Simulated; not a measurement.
# Response to strain in Si3N4

The parent structure is spinel-type γ-Si3N4, the high-pressure phase and not the ordinary α or β form (space group Fd-3m, No. 227; a = 7.789 Å). Axes: x, y, z lie along the cube axes.

Strains are applied to the cell and any free atomic positions relax; under biaxial strain the out-of-plane vector relaxes too.

Levels (PAW): PBE (420 eV, no SOC); PBEsol (420 eV, without spin-orbit coupling).

The base cell above is that of PBE; each level relaxes its own structures.

Notes on the quantities. energy relative to the base: free energy F.

```tsv
case	energy relative to the base, PBE	energy relative to the base, PBEsol
biaxial strain +1.24 %, plane normal [001], relaxed out of plane	+4.4 meV/atom	+4.6 meV/atom
isotropic strain +0.84 %	+4.7 meV/atom	+5.0 meV/atom
strain tensor (xx, yy, zz, yz, xz, xy) = (+0.78, −1.30, +0.19, +0.14, −1.23, −0.22) %	+7.4 meV/atom	+7.4 meV/atom
strain tensor (xx, yy, zz, yz, xz, xy) = (−0.10, −0.03, +1.06, +0.26, −1.12, +0.91) %	+8.6 meV/atom	+8.6 meV/atom
```

The two levels differ by at most about 0.3 meV/atom. They put the cases in the same order.

No phonon test of stability was made.
